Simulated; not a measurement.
A structure of Mg-slab on WSe2 (a run towards one local minimum of the spacing) (WSe2 trigonal-prismatic (1H); facing atoms over hollows or bridges; layers strained to one cell) off equilibrium:

```yaml
crystal:
  lattice:
    - [3.28548, 0.00000, 0.00000]
    - [-1.64274, 2.84531, 0.00000]
    - [0.00000, 0.00000, 31.94000]
  atoms:
    - { symbol: Se, position: [0.66667, 0.33333, 0.28178] }
    - { symbol: W, position: [0.33333, 0.66667, 0.33438] }
    - { symbol: Se, position: [0.66667, 0.33333, 0.38698] }
    - { symbol: Mg, position: [0.33333, 0.66667, 0.47777] }
    - { symbol: Mg, position: [0.00000, 0.00000, 0.55792] }
    - { symbol: Mg, position: [0.33333, 0.66667, 0.63807] }
    - { symbol: Mg, position: [0.00000, 0.00000, 0.71822] }
```

Calculation: PBE (plane waves to 420 eV, PAW). Scalar-relativistic, without spin–orbit coupling. Its k-point mesh 15×15×1, Fermi–Dirac width 0.05 eV. A dipole correction is on.

Problem. What forces act on the atoms (eV/Å, in the order given)?

Solution. 
| atom | Fx | Fy | Fz |
|---|---|---|---|
| Se1 | 0.000 | 0.000 | -0.231 |
| W2 | 0.000 | 0.000 | -0.271 |
| Se3 | 0.000 | 0.000 | 0.419 |
| Mg4 | 0.000 | 0.000 | 0.063 |
| Mg5 | 0.000 | 0.000 | 0.025 |
| Mg6 | 0.000 | 0.000 | -0.044 |
| Mg7 | 0.000 | 0.000 | 0.038 |
